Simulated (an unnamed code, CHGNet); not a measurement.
## LaBr3 (P6₃/m, No. 176): lattice parameter a by level of theory

No measured value is used here.

| level (code) | value (Å) |
|---|---|
| CHGNet 0.3.0 | 8.097 |
| LDA (unnamed code) | 7.794 |
| PBE (unnamed code) | 8.146 |
| PBE+SOC (unnamed code) | 8.146 |
| PBEsol (unnamed code) | 7.923 |
| PBEsol+SOC (unnamed code) | 7.925 |
| PBE-D3(BJ) (unnamed code) | 7.937 |
| PBE-D4 (unnamed code) | 7.948 |
| r²SCAN (unnamed code) | 8.073 |
| r²SCAN-D4 (unnamed code) | 7.998 |
| r²SCAN+rVV10 (unnamed code) | 7.967 |
| HSE06 (unnamed code) | 8.071 |

Cutoffs and k meshes differ between the levels. The unnamed code's density-functional and Hartree–Fock values are scalar-relativistic unless marked +SOC, with PAW data made under PBE.

Machine-learned potentials (CHGNet 0.3.0) are trained on DFT data: a solid inside that data is no test of them.

The unnamed code is a first-principles code.
